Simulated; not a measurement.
## Element substitutions in ScCl3

The reference is ScCl$_{3}$ (space group R-3, No. 148; a = 6.3496 Å, c = 17.5815 Å (hexagonal axes); layered, stacked along the Cartesian z axis).

Each row replaces one element on all its sites; cell and atoms are relaxed.

Level of theory: r2SCAN+rVV10, PAW, cutoff 500 eV, no spin-orbit coupling, earlier PAW set.

```
change   band gap  shortest interatomic distance     density     space group
-------  --------  -----------------------------  ----------  --------------
base      4.09 eV                       248.7 pm  2.46 g/cm³   R-3 (No. 148)
Cl → S       zero                       268.8 pm  3.39 g/cm³  R-3c (No. 167)
Cl → F    7.23 eV                       201.9 pm  2.85 g/cm³   R-3 (No. 148)
Sc → Be      zero                       221.9 pm  2.51 g/cm³   R-3 (No. 148)
```

The magnetic state is the one reached from the starting moments; the real material's order can differ, and small cells can't hold many antiferromagnetic ones. Stability against distortions was not tested. As relaxed here, ScS3 and ScF3 are hypothetical phases, not in the database extracts checked. BeCl3 is hypothetical too: beryllium is divalent and its real chloride is BeCl2. Spin-polarised in the final run: BeCl3 (ferromagnetic, 1.71 μB per primitive cell of two formula units, carried by Cl); the other runs are not. ScS3 has a high density of states at the Fermi level and may be magnetic at this level.
